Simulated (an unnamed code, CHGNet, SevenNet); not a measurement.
PtGe₂ (Pnnm, No. 58; start mp-1543): volume per atom by level of theory

No measured value is used here.

| level (code) | value (Å³/atom) |
|---|---|
| CHGNet 0.3.0 (CHGNet) | 18.32 |
| SevenNet-0 (SevenNet) | 18.36 |
| LDA (unnamed code) | (withheld) |
| PBE (unnamed code) | 18.25 |
| PBEsol (unnamed code) | 17.43 |
| PBE-D3(BJ) (unnamed code) | 17.57 |
| PBE-D4 (unnamed code) | (withheld) |

### Question
What belongs in the gaps?

### Answer

- LDA (unnamed code), value (Å³/atom): 17.06
- PBE-D4 (unnamed code), value (Å³/atom): 17.61

Density-functional levels without +SOC have no spin–orbit coupling. CHGNet 0.3.0, SevenNet-0, LDA, PBE, PBEsol, PBE-D3(BJ), PBE-D4: the relaxation could not lower the start's symmetry, so the cell can be a saddle point above a distorted one. The unnamed code's density-functional and Hartree–Fock values are scalar-relativistic unless marked +SOC, with PAW data made under PBE.

Machine-learned potentials (CHGNet 0.3.0, SevenNet-0) are trained on DFT data, which may include these solids.

A start named mp-… is a Materials Project structure, which can be a computed phase never made.
